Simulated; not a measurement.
(Al,Ga)P: AlGaP$_{2}$

A 32-atom cell of (Al,Ga)P started in the zinc blende structure, site fractions Al 0.500, Ga 0.500, short-range order -0.08 in the first shell of the mixed sites (0 is random, a negative value favours unlike neighbours), space group P1 at the end.

The mixing enthalpy is taken against the end members in the zinc blende type, relaxed in the same cell and mesh.

The numbers are results of PBE (plane waves to 420 eV, PAW), not measurements. No spin–orbit coupling; PBE gaps are too small against experiment. Its k-point mesh 3×3×3, Fermi–Dirac width 0.01 eV.

| Item | Value |
|---|---|
| volume per atom | 20.89 Å³ |
| Ga–P bonds | 2.387 Å on average, from 2.384 to 2.390 (32) |
| Al–P bonds | 2.383 Å on average, from 2.381 to 2.386 (32) |
| mixing enthalpy per site of the mixed sublattice | 5 meV |
| departure of the mean lattice parameter from Vegard's line | under 0.15 %, inside the noise of the relaxations |
| PBE gap over the mesh and listed points off it | 1.66 eV |

```xyz
32
Lattice="-5.5077 5.5070 5.5079 5.5082 -5.5071 5.5084 5.5082 5.5075 -5.5080" Properties=species:S:1:pos:R:3 pbc="T T T"
Ga     5.5084     2.7534    -2.7546
Al     5.5089     0.0018     0.0015
Ga     5.5089    -2.7544     2.7549
Al     2.7548     5.5087    -2.7547
Ga    -0.0009     0.0008     0.0003
Ga     2.7530     2.7537     0.0001
Al     2.7558    -0.0016     2.7552
Al     5.5076     2.7544     2.7557
Ga     2.7547    -2.7541     5.5075
Al    -0.0005     5.5058     0.0010
Ga     0.0017     2.7538     2.7523
Ga     2.7541     5.5064     2.7542
Al    -0.0014     0.0008     5.5069
Ga     2.7546     2.7545     5.5078
Al    -2.7551     5.5080     2.7551
Al    -2.7528     2.7545     5.5085
P      1.3764    -1.3724     4.1307
P      6.8838     1.3752     1.3789
P      1.3775     4.1348    -1.3771
P     -1.3783     1.3748     4.1320
P      1.3797     1.3734     1.3793
P      4.1353     4.1310     1.3771
P      4.1331     1.3741     4.1299
P     -4.1295     4.1294     4.1296
P     -1.3771     4.1351     1.3772
P      1.3777     6.8829     1.3729
P      1.3754     4.1338     4.1333
P      4.1307    -4.1316     4.1312
P      1.3773     1.3715     6.8846
P      4.1287     4.1336    -4.1290
P      4.1312     1.3724    -1.3773
P      4.1300    -1.3747     1.3751
```
